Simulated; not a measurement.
Consider a 16-atom supercell of AlAs in the zinc blende structure (space group F-43m, No. 216; a = 5.678 Å) at its relaxed geometry.

Level of theory: plane-wave PAW DFT at the r2SCAN level (unnamed code 500 eV), no SOC.

For the base:

* **Mean distance from the defect site to its nearest host atoms**: 2.46 Å
* **Pressure**: 0.0 GPa

The change: one Al atom is replaced by Nb, atoms relaxed at fixed cell, starting from a slightly rattled geometry.

Tabulated Pauling electronegativity and covalent radius: Al 1.61, 1.21 Å; Nb 1.60, 1.64 Å.

How does this affect the mean distance from the defect site to its nearest host atoms, pressure and largest displacement of a host atom from its site in the perfect cell?

The mean distance from the defect site to its nearest host atoms rises by 0.07 Å to 2.53 Å; the pressure goes from zero to 1.9 GPa; the largest displacement of a host atom from its site in the perfect cell amounts to 0.07 Å.

The magnetic state is the one reached from the starting moments; the real material's order can differ, and small cells can't hold many antiferromagnetic ones. The cell is small, so the values are those of an ordered compound at a high defect concentration; dilute-limit values will differ. The defect cell is spin-polarised and ends with 2.0 μB.
